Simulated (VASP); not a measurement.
Na2S: energy against volume

Na2S (antifluorite, Fm-3m, 23.406 Å³/atom and stress up to 0.22 GPa in the relaxed cell, cube axes along x, y and z) under an equal strain ε along all three axes. PBE in VASP (plane waves, PAW), 480 eV, 8×8×8 Γ-centred mesh, Gaussian smearing 0.05 eV; ions are relaxed, or left where forces stay under 0.02 eV/Å, within the symmetry of each cell.

Here V stands for volume and E for E less E0.

| volume (Å³/atom) | E less E0 (meV/atom) | pressure (GPa) |
|---|---|---|
| 21.3617 | ? | ? |
| 22.0292 | 10.76 | 2.24 |
| 22.3681 | 6.47 | 1.69 |
| 22.7105 | 3.27 | 1.17 |
| 23.0563 | 1.14 | 0.68 |
| 23.4056 | 0.00 | 0.22 |
| 23.7585 | -0.17 | -0.20 |
| 24.1148 | 0.57 | -0.60 |
| 24.4748 | 2.18 | -0.97 |
| 24.8382 | 4.62 | -1.32 |

Taking the third-order Birch-Murnaghan form, a cubic in V^(-2/3) for E over the 9 complete rows: With u = V^(-2/3) - 0.1223, the rows have u = 0.0049528, 0.0036642, 0.0023950, 0.0011450, -0.0000862, -0.0012995, -0.0024943, -0.0036720, -0.0048319. Least squares gives E = 0.052 + 583.5·u + 317603·u² + 240445·u³. Residuals (row less fit): -0.002, 0.004, -0.005, 0.003, -0.004, 0.000, 0.001, 0.000, -0.001; standard error 0.004 (degrees of freedom: 5). Its minimum lies at u = -0.0009196, so V0 = (0.1213804)^(-3/2) = 23.65. There d²E/du² = 633900 and d³E/du³ = 1443000, so B0 = (4/9) × 23.65^(-7/3) × 633900 × 0.160218 = 28.1 GPa (the last factor turns the table's units into GPa), and B0' = 4 + (2/3) × 0.1213804 × (1443000)/633900 = 4.2. B0' rests on the cubic coefficient alone and has a standard error of 0.1 from these residuals.

Problem. What does the fit predict for E at V = 21.3617, and how far is the calculated value from it?

Solution. u = 0.0075901, so E = 0.052 + 583.5 × 0.0075901 + 317603 × 0.0075901² + 240445 × 0.0075901³ = 22.883 meV/atom. The calculation gives 22.93 meV/atom, 0.047 meV/atom above the prediction (0.2 % of the range of E in the table). The row lies outside the fitted rows, so this is an extrapolation. The scatter of the fitted rows lies at the last printed digit.

Other structures, which can take over under pressure, weren't tried. The same form fitted to the pressure column gives B0' = 4.2; series where the two differ by over 0.4 aren't shown. Rows are the converged runs of the series near zero and its far end, less any whose ions stayed unrelaxed beside relaxed ones; series whose fitted rows scatter by over a few per cent of the range, as at a crossing or softening among them, aren't shown in this form.
